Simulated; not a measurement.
Start from ZnCu2SnS4 (space group I-4, No. 82).

```yaml
crystal:
  lattice:
    - [-2.65874, 2.65874, 5.32154]
    - [2.65874, -2.65874, 5.32154]
    - [2.65874, 2.65874, -5.32154]
  atoms:
    - { symbol: Cu, position: [0.00000, 0.00000, 0.00000] }
    - { symbol: Cu, position: [0.75000, 0.25000, 0.50000] }
    - { symbol: Zn, position: [0.25000, 0.75000, 0.50000] }
    - { symbol: Sn, position: [0.50000, 0.50000, 0.00000] }
    - { symbol: S, position: [0.36981, 0.90003, 0.00920] }
    - { symbol: S, position: [0.09997, 0.10917, 0.46979] }
    - { symbol: S, position: [0.89083, 0.36062, 0.99080] }
    - { symbol: S, position: [0.63938, 0.63019, 0.53021] }
```

Cartesian axes are those of the cell as printed.

Method: LDA/PAW, no spin-orbit coupling.

It is then changed as follows: the cell is stretched by 0.75 % along z with no lateral relaxation, atoms relaxed at fixed cell.

### Question
Predict the stress tensor and what it implies for the stiffness.

### Answer
Stress of the strained cell less that of the base (GPa, compression positive):
```
  -0.55    0.00    0.00
   0.00   -0.55    0.00
   0.00    0.00   -0.86
```

Then −Δσ_ii/ε with ε = 0.0075 gives relaxed-ion elastic constants: C33 ≈ 115 GPa, C13 ≈ 73 GPa and C23 ≈ 73 GPa.

Whether these cells are dynamically stable was not tested. The final runs are not spin-polarised.
